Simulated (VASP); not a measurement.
**CdO: energy against volume**

CdO (rock salt, Fm-3m, 13.037 Å³/atom and stress up to 0.24 GPa in the relaxed cell, cube axes along x, y and z) under an equal strain ε along all three axes. PBEsol in VASP (plane waves, PAW), 600 eV, 12×12×12 Γ-centred mesh, Methfessel-Paxton smearing 0.10 eV; ions are relaxed, or left where forces stay under 0.02 eV/Å, within the symmetry of each cell.

Here V stands for volume and E for E less E0.

| volume (Å³/atom) | E less E0 (meV/atom) | pressure (GPa) |
|---|---|---|
| 11.8984 | ? | ? |
| 12.2701 | 23.55 | 9.96 |
| 12.4589 | 13.07 | 7.11 |
| 12.6496 | 5.79 | 4.47 |
| 12.8422 | 1.47 | 2.02 |
| 13.0368 | 0.00 | -0.24 |
| 13.2333 | 1.16 | -2.33 |
| 13.4318 | 4.86 | -4.26 |
| 13.6323 | 10.93 | -6.04 |
| 13.8348 | 19.22 | -7.68 |

Taking the third-order Birch-Murnaghan form, a cubic in V^(-2/3) for E over the 9 complete rows: With u = V^(-2/3) - 0.181, the rows have u = 0.006976, 0.005072, 0.003197, 0.001351, -0.000469, -0.002260, -0.004026, -0.005765, -0.007479. Least squares gives E = 0.113 + 453.36·u + 409653·u² + 989937·u³. Residuals (row less fit): 0.003, -0.010, 0.008, -0.006, 0.010, -0.009, -0.003, 0.005, -0.002; standard error 0.009 (degrees of freedom: 5). Its minimum lies at u = -0.000554, so V0 = (0.180446)^(-3/2) = 13.05. There d²E/du² = 816000 and d³E/du³ = 5940000, so B0 = (4/9) × 13.05^(-7/3) × 816000 × 0.160218 = 145 GPa (the last factor turns the table's units into GPa), and B0' = 4 + (2/3) × 0.180446 × (5940000)/816000 = 4.9. B0' rests on the cubic coefficient alone and has a standard error of 0.1 from these residuals.

Problem. Estimate the missing E (V = 11.8984); what did the run itself give?

Solution. u = 0.010870, so E = 0.113 + 453.36 × 0.010870 + 409653 × 0.010870² + 989937 × 0.010870³ = 54.716 meV/atom. The calculation gives 54.72 meV/atom, which the fit meets to the printed digits. The row lies outside the fitted rows, so this is an extrapolation. From the scatter of the fitted rows alone, a prediction at this place has a standard error of 0.045 meV/atom, so the miss is 0.1 times that.

This level leaves no gap over 0.05 eV at strain -3.00, -2.00, -1.50, -1.00, -0.50, 0.00, 0.50, 1.00, 1.50, 2.00 %. Other structures, which can take over under pressure, weren't tried. The same form fitted to the pressure column gives B0' = 4.9; series where the two differ by over 0.4 aren't shown. Rows are the converged runs of the series near zero and its far end, less any whose ions stayed unrelaxed beside relaxed ones; series whose fitted rows scatter by over a few per cent of the range, as at a crossing or softening among them, aren't shown in this form.
